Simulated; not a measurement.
Consider a (11-20) superlattice of 8 layers of AlP and 2 of GaAs (both in the wurtzite type), in-plane lattice that of GaAs; the cell holds Al16P16Ga4As4 (AlP and GaAs held in this type, which need not be the stable form).

Computed with PBE (plane waves to 420 eV, PAW). No spin–orbit coupling; PBE gaps are too small against experiment. Its k-point mesh 5×5×2, Fermi–Dirac width 0.01 eV.

Problem. Predict its period and gap.

Solution. period: 19.25 Å
in-plane lattice vector: 7.013 Å
strain of bulk AlP held on this lattice, in plane and along the normal: +4.15 and +4.58 %, then -2.22 %
PBE gap of the superlattice over the mesh and listed points off it: 1.51 eV
